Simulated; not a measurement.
**SnO: response to strain**

Base system: SnO in the litharge type structure (space group P4/nmm, No. 129; a = 3.836 Å, c = 4.757 Å; layered, stacked along the Cartesian z axis). Axes: x, y, z lie along a, b, c of the conventional cell.

Strains are applied to the cell and any free atomic positions relax; under biaxial strain the out-of-plane vector relaxes too.

All numbers come from PBE-D3(BJ) (PAW; 420 eV plane waves; no spin-orbit coupling), earlier PAW set.

Notes on the quantities. pressure: mean of the normal stresses, compression positive.

| change | pressure | shortest interatomic distance | space group | band gap |
|---|---|---|---|---|
| base | 0.0 GPa | 2.241 Å | P4/nmm (No. 129) | zero |
| biaxial strain −0.59 %, plane normal [001], relaxed out of plane | 0.7 GPa | 2.235 Å | P4/nmm (No. 129) | zero |
| biaxial strain +1.35 %, plane normal [001], relaxed out of plane | -1.4 GPa | 2.254 Å | P4/nmm (No. 129) | 0.20 eV |
| biaxial strain +1.64 %, plane normal [001], relaxed out of plane | -1.7 GPa | [?] | P4/nmm (No. 129) | 0.25 eV |
| isotropic strain −4.55 % | 9.0 GPa | 2.189 Å | P4/nmm (No. 129) | zero |
| isotropic strain −3.61 % | 6.5 GPa | 2.201 Å | P4/nmm (No. 129) | zero |
| isotropic strain +1.18 % | -1.6 GPa | 2.254 Å | P4/nmm (No. 129) | 0.27 eV |
| uniaxial strain ε_yy = −0.77 % | 0.5 GPa | 2.234 Å | Pmmn (No. 59) | zero |
| uniaxial strain ε_zz = +4.02 % | -0.7 GPa | [?] | P4/nmm (No. 129) | 0.20 eV |
| tensor shear ε_yz = −0.62 % | 0.0 GPa | 2.239 Å | P2_1/m (No. 11) | zero |

**Question.** What belongs in the blanks?

**Answer.** 
- biaxial strain +1.64 %, plane normal [001], relaxed out of plane, shortest interatomic distance: 2.256 Å
- uniaxial strain ε_zz = +4.02 %, shortest interatomic distance: 2.244 Å

Whether these cells are dynamically stable was not tested. The final runs are not spin-polarised. A zero or small gap of SnO can be the functional's error rather than a property of the material.
